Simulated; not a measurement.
Ionisation potential of faces of monoclinic ZrO2 in PBE and in HSE06, in the program (plane waves, PAW). Symmetric slabs relaxed with PBE from ideal cuts in 1x1 cells (the lowest computed cut and spin start of each face; real faces may reconstruct in larger cells); HSE06 values are single points on them, with the bulk at the same level. No spin-orbit coupling, no U. HSE06 ran on coarser k-meshes, which may carry part of its shift.

```
face                        PBE (eV)  HSE06 (eV)
--------------------------  --------  ----------
(001)                           7.04        8.11
(010)                           3.46        4.16
(011)                           6.05           ?
(10-1)                          6.64        7.64
(100)                           7.43        8.55
(101) (2 O–Zr bonds broke)      6.07        7.01
(11-1)                          6.81        7.85
(110)                           5.93        6.89
```

Fit a straight line y = a·x + b by least squares to the 7 complete rows (x: PBE (eV); y: HSE06 (eV)).

the means are x̄ = 6.1971 and ȳ = 7.1729; Σ(x − x̄)² = 10.382 and Σ(x − x̄)(y − ȳ) = 11.452, so a = 1.103 and b = ȳ − a·x̄ = 0.336. The largest residual is 0.023.

What does the line predict for the withheld row, (011), and what did the calculation give?

the line gives 7.01; the calculation gave 7.01, a miss of 0.00, of the size of the fitted rows' scatter and rounding.

The program is a first-principles code.
